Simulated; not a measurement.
Electronic density of states of amorphous germanium telluride (Ge₃₂Te₆₄), density 5.34 g/cm³, on a 2×2×2 Γ-centred mesh with a Gaussian width of 0.1 eV; energies count from the Fermi level. Cell and mesh are small, so fine structure isn't converged. Calculation: PBE, scalar-relativistic without spin-orbit coupling, PAW (unnamed code default set, large-core Te) (plane waves to 420 eV). Sampling: a 2×2×2 Γ-centred mesh; Fermi-Dirac width 0.05 eV; no spin polarisation. The levels at the Fermi energy are partly filled. A closed spacing in one fast-quenched cell at PBE doesn't show the material to be a metal.

Preparation: random packing, a CHGNet melt and quench, and a DFT relaxation. The hot cell started wider than the set density and was brought back towards it in steps. It is the lowest in DFT energy of 4 quenches. It is a model cell: composition and starting density were chosen by hand, and all elements were melted together. No dispersion term was used. Its density started from a set value of 5.33 and ended at 5.34 g/cm³. The quench (nominally 42 K/ps over its main leg) was far faster than any real one, so the model tends to hold more defects than a real film. One small periodic cell is one sample of the glass; other quenches scatter about these values. The volume was held where the preparation left it and the shape relaxed, at a PBE pressure of 0.5 GPa. Stress components on the final sampling reach 0.7 GPa. On a 2×2×2 Γ-centred mesh force components of up to 0.32 eV/Å stay, since the relaxation ran on the zone centre alone.

```tsv
E - EF (eV)	states/(eV atom)
-12.00	0.41
-11.90	0.48
-11.80	0.47
-11.70	0.43
-11.60	0.47
-11.50	0.54
-11.40	0.52
-11.30	0.47
-11.20	0.52
-11.10	0.49
-11.00	0.53
-10.90	0.55
-10.80	0.51
-10.70	0.51
-10.60	0.55
-10.50	0.55
-10.40	0.46
-10.30	0.42
-10.20	0.50
-10.10	0.42
-10.00	0.28
-9.90	0.18
-9.80	0.12
-9.70	0.04
-9.60	0.00
-9.50	0.00
-9.40	0.00
-9.30	0.00
-9.20	0.00
-9.10	0.00
-9.00	0.00
-8.90	0.00
-8.80	0.00
-8.70	0.00
-8.60	0.03
-8.50	0.12
-8.40	0.22
-8.30	0.29
-8.20	0.35
-8.10	0.40
-8.00	0.46
-7.90	0.52
-7.80	0.49
-7.70	0.46
-7.60	0.44
-7.50	0.38
-7.40	0.33
-7.30	0.32
-7.20	0.37
-7.10	0.37
-7.00	0.33
-6.90	0.30
-6.80	0.21
-6.70	0.09
-6.60	0.11
-6.50	0.07
-6.40	0.01
-6.30	0.00
-6.20	0.00
-6.10	0.00
-6.00	0.00
-5.90	0.00
-5.80	0.00
-5.70	0.00
-5.60	0.00
-5.50	0.00
-5.40	0.00
-5.30	0.00
-5.20	0.00
-5.10	0.00
-5.00	0.03
-4.90	0.18
-4.80	0.37
-4.70	0.47
-4.60	0.52
-4.50	0.55
-4.40	0.59
-4.30	0.61
-4.20	0.63
-4.10	0.66
-4.00	0.69
-3.90	0.68
-3.80	0.67
-3.70	0.72
-3.60	0.68
-3.50	0.67
-3.40	0.71
-3.30	0.69
-3.20	0.67
-3.10	0.70
-3.00	0.77
-2.90	0.77
-2.80	0.73
-2.70	0.74
-2.60	0.79
-2.50	0.78
-2.40	0.78
-2.30	0.77
-2.20	0.79
-2.10	0.79
-2.00	0.77
-1.90	0.76
-1.80	0.73
-1.70	0.72
-1.60	0.75
-1.50	0.79
-1.40	0.83
-1.30	0.81
-1.20	0.82
-1.10	0.83
-1.00	0.80
-0.90	0.78
-0.80	0.74
-0.70	0.71
-0.60	0.68
-0.50	0.64
-0.40	0.58
-0.30	0.54
-0.20	0.45
-0.10	0.34
0.00	0.22
0.10	0.18
0.20	0.18
0.30	0.24
0.40	0.30
0.50	0.30
0.60	0.37
0.70	0.42
0.80	0.43
0.90	0.48
1.00	0.51
1.10	0.53
1.20	0.56
1.30	0.53
1.40	0.49
1.50	0.46
1.60	0.49
1.70	0.50
1.80	0.53
1.90	0.59
2.00	0.62
2.10	0.66
2.20	0.71
2.30	0.71
```
